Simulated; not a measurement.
CsCl (Pm-3m), PBEsol, rigid bands: N_c = 3.21e19 cm⁻³ at 300 K and an electron conductivity mass of 0.573 mₑ.

**Question.** For 1e16 electrons per cm³ at 300 K, place the Fermi level, estimate the Seebeck coefficient of a parabolic band with constant τ, and give mobility and conductivity for τ = 50 fs.

**Answer.** The level lies k_BT ln(N_c/n) = 0.209 eV below the conduction-band minimum. S ≈ −(k_B/e)[ln(N_c/n) + 5/2] = -911 μV/K, against -914 μV/K from the full bands (mean over directions). μ = eτ/m = 153 cm²/(V·s) and σ = neμ = 0.246 S/cm. τ is assumed, not computed.

Band transport and this doping are assumed; polarons and phonon drag are left out. Spin-orbit coupling is left out.
